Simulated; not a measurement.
## TlBr, pressure series

Consider TlBr in the CsCl type structure (space group Pm-3m, No. 221; a = 3.8395 Å).

Cell and atoms are relaxed at each pressure.

Level of theory: Kohn–Sham DFT with the LDA functional, run with PAW and 420 eV plane waves, spin-orbit coupling left out.

```csv
pressure (GPa),volume per atom (Å³/atom)
-2,30.398
-1,29.211
0,28.301
0.9,27.587
2.1,26.794
4.5,25.525
9,?
15,22.219
22.5,20.800
```

Fit the third-order Birch–Murnaghan form P(V) = (3B₀/2)[(V₀/V)^(7/3) − (V₀/V)^(5/3)]·[1 + (3/4)(B₀′ − 4)((V₀/V)^(2/3) − 1)] (squares taken in P) to the rows shown and predict the withheld row.

Least squares on the printed values gives V₀ = 28.298 Å³/atom, B₀ = 33.7 GPa, B₀′ = 5.0; this predicts 23.804 Å³/atom, and the run gives 23.813 Å³/atom, 0.009 higher.

The mesh was chosen for an insulator and is coarse for the gapless case. Load acts through the strain it causes; cell and atoms are relaxed under it. No phonon test of stability was made. Competing high-pressure phases were not computed. The final runs are not spin-polarised.
